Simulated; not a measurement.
Structure of liquid or glassy (it is in mid-quench) In₉Ga₉Zn₉O₃₆H (periodic cell): The frame is taken from the quench, at a set temperature of 1667 K (mean kinetic temperature of the ramp that ends there 1815 K), run with the CHGNet potential and a short-range wall. O atoms were pushed apart under 1.9 Å during the dynamics, to hinder bonds among them. The volume is set by the preparation, not predicted. It is a model cell: composition and starting density were chosen by hand, and all elements were melted together. Formal charges leave 1 electron over. Levels lie close to the Fermi energy in this frame, and no moments were tried. The stretch lasted under a few ps.

```yaml
crystal:
  lattice:
    - [9.28391, 0.00000, 0.00000]
    - [0.00000, 9.28391, 0.00000]
    - [0.00000, 0.00000, 9.28391]
  atoms:
    - { symbol: In, position: [0.59754, 0.41035, 0.41302] }
    - { symbol: In, position: [0.01345, 0.35327, 0.34936] }
    - { symbol: In, position: [0.43508, 0.19393, 0.86132] }
    - { symbol: In, position: [0.73162, 0.52194, 0.12434] }
    - { symbol: In, position: [0.33679, 0.49129, 0.16785] }
    - { symbol: In, position: [0.64143, 0.00347, 0.51171] }
    - { symbol: In, position: [0.41123, 0.81537, 0.91789] }
    - { symbol: In, position: [0.23632, 0.01220, 0.17399] }
    - { symbol: In, position: [0.17997, 0.50861, 0.81157] }
    - { symbol: Ga, position: [0.45714, 0.78139, 0.29188] }
    - { symbol: Ga, position: [0.22485, 0.91674, 0.64533] }
    - { symbol: Ga, position: [0.97950, 0.68998, 0.59486] }
    - { symbol: Ga, position: [0.73675, 0.08736, 0.84761] }
    - { symbol: Ga, position: [0.33677, 0.66854, 0.56209] }
    - { symbol: Ga, position: [0.66025, 0.68219, 0.56498] }
    - { symbol: Ga, position: [0.50774, 0.47857, 0.80383] }
    - { symbol: Ga, position: [0.19620, 0.30278, 0.57567] }
    - { symbol: Ga, position: [0.81454, 0.71667, 0.87411] }
    - { symbol: Zn, position: [0.84713, 0.83704, 0.24424] }
    - { symbol: Zn, position: [0.80185, 0.14755, 0.12263] }
    - { symbol: Zn, position: [0.05237, 0.32061, 0.03774] }
    - { symbol: Zn, position: [0.60452, 0.95352, 0.09891] }
    - { symbol: Zn, position: [0.43049, 0.18570, 0.30691] }
    - { symbol: Zn, position: [0.08133, 0.71582, 0.09109] }
    - { symbol: Zn, position: [0.83615, 0.29966, 0.71133] }
    - { symbol: Zn, position: [0.03084, 0.00634, 0.41589] }
    - { symbol: Zn, position: [0.08768, 0.13209, 0.83323] }
    - { symbol: O, position: [0.86432, 0.33462, 0.18690] }
    - { symbol: O, position: [0.15034, 0.57379, 0.57299] }
    - { symbol: O, position: [0.09097, 0.15431, 0.30126] }
    - { symbol: O, position: [0.98895, 0.63721, 0.79781] }
    - { symbol: O, position: [0.91546, 0.14259, 0.93590] }
    - { symbol: O, position: [0.35540, 0.43419, 0.94265] }
    - { symbol: O, position: [0.41557, 0.59247, 0.38358] }
    - { symbol: O, position: [0.05202, 0.87695, 0.22157] }
    - { symbol: O, position: [0.80919, 0.08759, 0.67115] }
    - { symbol: O, position: [0.78157, 0.78383, 0.65821] }
    - { symbol: O, position: [0.88497, 0.66416, 0.05897] }
    - { symbol: O, position: [0.75087, 0.03477, 0.31139] }
    - { symbol: O, position: [0.55253, 0.99170, 0.84628] }
    - { symbol: O, position: [0.54405, 0.15003, 0.08250] }
    - { symbol: O, position: [0.81335, 0.47677, 0.36943] }
    - { symbol: O, position: [0.42279, 0.97709, 0.29054] }
    - { symbol: O, position: [0.99998, 0.30312, 0.56011] }
    - { symbol: O, position: [0.54354, 0.21292, 0.47086] }
    - { symbol: O, position: [0.22283, 0.90087, 0.86366] }
    - { symbol: O, position: [0.43696, 0.84582, 0.58863] }
    - { symbol: O, position: [0.23120, 0.14125, 0.99920] }
    - { symbol: O, position: [0.06635, 0.87057, 0.55078] }
    - { symbol: O, position: [0.53793, 0.75552, 0.08611] }
    - { symbol: O, position: [0.03271, 0.35722, 0.81860] }
    - { symbol: O, position: [0.37115, 0.64832, 0.75900] }
    - { symbol: O, position: [0.54926, 0.39539, 0.19229] }
    - { symbol: O, position: [0.66292, 0.74732, 0.38423] }
    - { symbol: O, position: [0.81245, 0.89417, 0.97446] }
    - { symbol: O, position: [0.24908, 0.12314, 0.66288] }
    - { symbol: O, position: [0.66837, 0.56639, 0.89936] }
    - { symbol: O, position: [0.30576, 0.72937, 0.12880] }
    - { symbol: O, position: [0.09861, 0.50431, 0.14631] }
    - { symbol: O, position: [0.35915, 0.37969, 0.68257] }
    - { symbol: O, position: [0.65579, 0.50541, 0.62340] }
    - { symbol: O, position: [0.64650, 0.27434, 0.80793] }
    - { symbol: O, position: [0.25323, 0.31188, 0.36340] }
    - { symbol: H, position: [0.90952, 0.92842, 0.99532] }
```

Computed with PBE, scalar-relativistic without spin-orbit coupling (plane waves to 420 eV, PAW). Sampling: the zone centre alone; Fermi-Dirac width 0.1 eV; no spin polarisation, though the count of electrons is odd. One k-point is coarse where levels lie close to the Fermi energy, as here: forces can move by some tenths of an eV/Å on a denser mesh.

Task: What static pressure (without the ions' kinetic part) does the frame have on this sampling and cutoff?

Result: 5.30 GPa

Task: Give the DFT forces beside those of the CHGNet potential, and the mean absolute difference of the components.

Result: 
```json
[
 {"atom": "In1", "Fx": "1.14", "Fy": "1.16", "Fz": "0.98", "Fx CHGNet": "1.34", "Fy CHGNet": "0.99", "Fz CHGNet": "0.66"},
 {"atom": "In2", "Fx": "-0.84", "Fy": "2.57", "Fz": "-1.08", "Fx CHGNet": "-0.81", "Fy CHGNet": "2.63", "Fz CHGNet": "-0.78"},
 {"atom": "In3", "Fx": "-1.22", "Fy": "-0.40", "Fz": "0.92", "Fx CHGNet": "-1.07", "Fy CHGNet": "-0.42", "Fz CHGNet": "0.98"},
 {"atom": "In4", "Fx": "-0.33", "Fy": "-1.16", "Fz": "0.34", "Fx CHGNet": "-0.27", "Fy CHGNet": "-1.02", "Fz CHGNet": "0.60"},
 {"atom": "In5", "Fx": "-0.72", "Fy": "-0.05", "Fz": "0.15", "Fx CHGNet": "-0.71", "Fy CHGNet": "-0.03", "Fz CHGNet": "0.22"},
 {"atom": "In6", "Fx": "0.50", "Fy": "1.23", "Fz": "0.53", "Fx CHGNet": "0.62", "Fy CHGNet": "1.48", "Fz CHGNet": "0.43"},
 {"atom": "In7", "Fx": "0.08", "Fy": "-0.82", "Fz": "-0.88", "Fx CHGNet": "-0.04", "Fy CHGNet": "-0.59", "Fz CHGNet": "-0.60"},
 {"atom": "In8", "Fx": "-1.88", "Fy": "-0.25", "Fz": "-0.83", "Fx CHGNet": "-1.71", "Fy CHGNet": "-0.07", "Fz CHGNet": "-0.73"},
 {"atom": "In9", "Fx": "1.07", "Fy": "1.45", "Fz": "-0.08", "Fx CHGNet": "0.96", "Fy CHGNet": "1.44", "Fz CHGNet": "-0.50"},
 {"atom": "Ga10", "Fx": "0.82", "Fy": "-1.89", "Fz": "-1.09", "Fx CHGNet": "0.82", "Fy CHGNet": "-1.68", "Fz CHGNet": "-1.12"},
 {"atom": "Ga11", "Fx": "2.89", "Fy": "2.23", "Fz": "3.39", "Fx CHGNet": "2.98", "Fy CHGNet": "1.77", "Fz CHGNet": "3.29"},
 {"atom": "Ga12", "Fx": "0.07", "Fy": "-0.50", "Fz": "1.61", "Fx CHGNet": "0.03", "Fy CHGNet": "-0.34", "Fz CHGNet": "1.43"},
 {"atom": "Ga13", "Fx": "-1.15", "Fy": "-1.03", "Fz": "0.73", "Fx CHGNet": "-1.13", "Fy CHGNet": "-0.65", "Fz CHGNet": "0.33"},
 {"atom": "Ga14", "Fx": "-0.28", "Fy": "-1.80", "Fz": "-0.89", "Fx CHGNet": "-0.20", "Fy CHGNet": "-1.46", "Fz CHGNet": "-0.53"},
 {"atom": "Ga15", "Fx": "-1.47", "Fy": "-0.40", "Fz": "-1.19", "Fx CHGNet": "-1.23", "Fy CHGNet": "-0.81", "Fz CHGNet": "-1.03"},
 {"atom": "Ga16", "Fx": "1.33", "Fy": "0.44", "Fz": "-0.77", "Fx CHGNet": "1.21", "Fy CHGNet": "0.56", "Fz CHGNet": "-0.97"},
 {"atom": "Ga17", "Fx": "2.44", "Fy": "-0.33", "Fz": "-0.24", "Fx CHGNet": "2.04", "Fy CHGNet": "-0.23", "Fz CHGNet": "-0.60"},
 {"atom": "Ga18", "Fx": "-0.08", "Fy": "-1.70", "Fz": "-0.94", "Fx CHGNet": "0.04", "Fy CHGNet": "-1.72", "Fz CHGNet": "-0.88"},
 {"atom": "Zn19", "Fx": "-1.04", "Fy": "-0.01", "Fz": "0.29", "Fx CHGNet": "-1.03", "Fy CHGNet": "-0.04", "Fz CHGNet": "0.38"},
 {"atom": "Zn20", "Fx": "-0.61", "Fy": "0.82", "Fz": "1.39", "Fx CHGNet": "-0.71", "Fy CHGNet": "0.83", "Fz CHGNet": "1.29"},
 {"atom": "Zn21", "Fx": "-0.55", "Fy": "0.39", "Fz": "-0.09", "Fx CHGNet": "-0.48", "Fy CHGNet": "0.51", "Fz CHGNet": "-0.06"},
 {"atom": "Zn22", "Fx": "-0.05", "Fy": "0.71", "Fz": "0.21", "Fx CHGNet": "-0.18", "Fy CHGNet": "0.47", "Fz CHGNet": "0.10"},
 {"atom": "Zn23", "Fx": "0.18", "Fy": "0.86", "Fz": "-0.92", "Fx CHGNet": "0.04", "Fy CHGNet": "0.77", "Fz CHGNet": "-1.11"},
 {"atom": "Zn24", "Fx": "1.41", "Fy": "-1.10", "Fz": "0.47", "Fx CHGNet": "1.43", "Fy CHGNet": "-1.07", "Fz CHGNet": "0.38"},
 {"atom": "Zn25", "Fx": "0.96", "Fy": "1.23", "Fz": "-0.82", "Fx CHGNet": "0.80", "Fy CHGNet": "0.89", "Fz CHGNet": "-0.79"},
 {"atom": "Zn26", "Fx": "-1.11", "Fy": "0.74", "Fz": "-0.78", "Fx CHGNet": "-1.04", "Fy CHGNet": "0.95", "Fz CHGNet": "-1.03"},
 {"atom": "Zn27", "Fx": "1.57", "Fy": "-0.36", "Fz": "-0.69", "Fx CHGNet": "1.65", "Fy CHGNet": "-0.27", "Fz CHGNet": "-0.92"},
 {"atom": "O28", "Fx": "-0.20", "Fy": "-1.41", "Fz": "-3.01", "Fx CHGNet": "0.07", "Fy CHGNet": "-1.80", "Fz CHGNet": "-3.33"},
 {"atom": "O29", "Fx": "0.25", "Fy": "0.71", "Fz": "-0.86", "Fx CHGNet": "0.67", "Fy CHGNet": "0.71", "Fz CHGNet": "-0.77"},
 {"atom": "O30", "Fx": "-0.34", "Fy": "-2.68", "Fz": "-1.15", "Fx CHGNet": "-0.46", "Fy CHGNet": "-3.07", "Fz CHGNet": "-1.33"},
 {"atom": "O31", "Fx": "-0.52", "Fy": "1.59", "Fz": "-1.00", "Fx CHGNet": "-0.80", "Fy CHGNet": "1.89", "Fz CHGNet": "-1.20"},
 {"atom": "O32", "Fx": "-1.24", "Fy": "-0.17", "Fz": "1.71", "Fx CHGNet": "-1.44", "Fy CHGNet": "-0.51", "Fz CHGNet": "2.07"},
 {"atom": "O33", "Fx": "0.58", "Fy": "-0.32", "Fz": "1.18", "Fx CHGNet": "0.85", "Fy CHGNet": "-0.63", "Fz CHGNet": "1.16"},
 {"atom": "O34", "Fx": "-0.28", "Fy": "1.03", "Fz": "0.62", "Fx CHGNet": "-0.29", "Fy CHGNet": "0.92", "Fz CHGNet": "0.53"},
 {"atom": "O35", "Fx": "-0.30", "Fy": "0.12", "Fz": "0.18", "Fx CHGNet": "-0.38", "Fy CHGNet": "0.27", "Fz CHGNet": "0.37"},
 {"atom": "O36", "Fx": "0.11", "Fy": "-0.85", "Fz": "-2.65", "Fx CHGNet": "0.12", "Fy CHGNet": "-1.03", "Fz CHGNet": "-2.64"},
 {"atom": "O37", "Fx": "2.67", "Fy": "1.39", "Fz": "1.96", "Fx CHGNet": "2.74", "Fy CHGNet": "1.19", "Fz CHGNet": "2.20"},
 {"atom": "O38", "Fx": "-0.28", "Fy": "0.33", "Fz": "1.59", "Fx CHGNet": "-0.68", "Fy CHGNet": "0.47", "Fz CHGNet": "1.47"},
 {"atom": "O39", "Fx": "1.19", "Fy": "-1.34", "Fz": "-1.20", "Fx CHGNet": "1.09", "Fy CHGNet": "-1.47", "Fz CHGNet": "-1.23"},
 {"atom": "O40", "Fx": "-0.09", "Fy": "-0.53", "Fz": "-0.39", "Fx CHGNet": "0.14", "Fy CHGNet": "-0.44", "Fz CHGNet": "-0.29"},
 {"atom": "O41", "Fx": "0.41", "Fy": "-0.49", "Fz": "0.37", "Fx CHGNet": "0.51", "Fy CHGNet": "-0.45", "Fz CHGNet": "0.37"},
 {"atom": "O42", "Fx": "-0.38", "Fy": "1.78", "Fz": "0.76", "Fx CHGNet": "-0.80", "Fy CHGNet": "1.72", "Fz CHGNet": "0.81"},
 {"atom": "O43", "Fx": "-0.31", "Fy": "-0.89", "Fz": "0.60", "Fx CHGNet": "-0.20", "Fy CHGNet": "-1.03", "Fz CHGNet": "0.77"},
 {"atom": "O44", "Fx": "-0.30", "Fy": "-0.33", "Fz": "0.14", "Fx CHGNet": "-0.13", "Fy CHGNet": "-0.26", "Fz CHGNet": "0.33"},
 {"atom": "O45", "Fx": "0.24", "Fy": "-1.91", "Fz": "1.04", "Fx CHGNet": "0.24", "Fy CHGNet": "-1.78", "Fz CHGNet": "1.00"},
 {"atom": "O46", "Fx": "-1.60", "Fy": "-0.08", "Fz": "-2.17", "Fx CHGNet": "-1.58", "Fy CHGNet": "-0.03", "Fz CHGNet": "-2.47"},
 {"atom": "O47", "Fx": "-0.68", "Fy": "0.75", "Fz": "-1.09", "Fx CHGNet": "-1.07", "Fy CHGNet": "0.73", "Fz CHGNet": "-1.28"},
 {"atom": "O48", "Fx": "-0.07", "Fy": "1.62", "Fz": "-0.33", "Fx CHGNet": "-0.15", "Fy CHGNet": "2.01", "Fz CHGNet": "-0.19"},
 {"atom": "O49", "Fx": "-0.98", "Fy": "-1.08", "Fz": "-0.17", "Fx CHGNet": "-0.85", "Fy CHGNet": "-1.32", "Fz CHGNet": "0.24"},
 {"atom": "O50", "Fx": "3.37", "Fy": "0.70", "Fz": "1.73", "Fx CHGNet": "3.20", "Fy CHGNet": "0.79", "Fz CHGNet": "1.85"},
 {"atom": "O51", "Fx": "-0.54", "Fy": "-2.01", "Fz": "1.24", "Fx CHGNet": "-0.60", "Fy CHGNet": "-2.21", "Fz CHGNet": "1.36"},
 {"atom": "O52", "Fx": "0.68", "Fy": "-0.39", "Fz": "1.03", "Fx CHGNet": "0.67", "Fy CHGNet": "-0.62", "Fz CHGNet": "0.63"},
 {"atom": "O53", "Fx": "-0.53", "Fy": "1.31", "Fz": "0.22", "Fx CHGNet": "-0.67", "Fy CHGNet": "1.31", "Fz CHGNet": "0.08"},
 {"atom": "O54", "Fx": "-0.51", "Fy": "1.71", "Fz": "-1.97", "Fx CHGNet": "-0.65", "Fy CHGNet": "1.80", "Fz CHGNet": "-1.79"},
 {"atom": "O55", "Fx": "-1.22", "Fy": "1.37", "Fz": "-0.55", "Fx CHGNet": "-1.12", "Fy CHGNet": "1.57", "Fz CHGNet": "-0.68"},
 {"atom": "O56", "Fx": "-0.86", "Fy": "-1.20", "Fz": "0.40", "Fx CHGNet": "-0.80", "Fy CHGNet": "-1.18", "Fz CHGNet": "0.43"},
 {"atom": "O57", "Fx": "0.04", "Fy": "0.61", "Fz": "0.33", "Fx CHGNet": "0.10", "Fy CHGNet": "0.43", "Fz CHGNet": "0.24"},
 {"atom": "O58", "Fx": "-2.48", "Fy": "0.15", "Fz": "0.48", "Fx CHGNet": "-2.34", "Fy CHGNet": "-0.12", "Fz CHGNet": "0.55"},
 {"atom": "O59", "Fx": "1.70", "Fy": "-1.32", "Fz": "0.31", "Fx CHGNet": "1.70", "Fy CHGNet": "-1.40", "Fz CHGNet": "0.40"},
 {"atom": "O60", "Fx": "-0.45", "Fy": "-0.45", "Fz": "-0.50", "Fx CHGNet": "-0.37", "Fy CHGNet": "-0.28", "Fz CHGNet": "-0.14"},
 {"atom": "O61", "Fx": "-1.54", "Fy": "-1.96", "Fz": "0.36", "Fx CHGNet": "-1.47", "Fy CHGNet": "-1.70", "Fz CHGNet": "0.50"},
 {"atom": "O62", "Fx": "-0.60", "Fy": "0.74", "Fz": "0.49", "Fx CHGNet": "-0.72", "Fy CHGNet": "0.82", "Fz CHGNet": "0.71"},
 {"atom": "O63", "Fx": "1.63", "Fy": "1.28", "Fz": "0.82", "Fx CHGNet": "1.83", "Fy CHGNet": "1.63", "Fz CHGNet": "0.85"},
 {"atom": "H64", "Fx": "0.27", "Fy": "0.20", "Fz": "-0.23", "Fx CHGNet": "0.33", "Fy CHGNet": "0.19", "Fz CHGNet": "-0.02"}
]
```
(forces in eV/Å)
Mean absolute difference 0.153 eV/Å against an r.m.s. DFT component of 1.14 eV/Å.
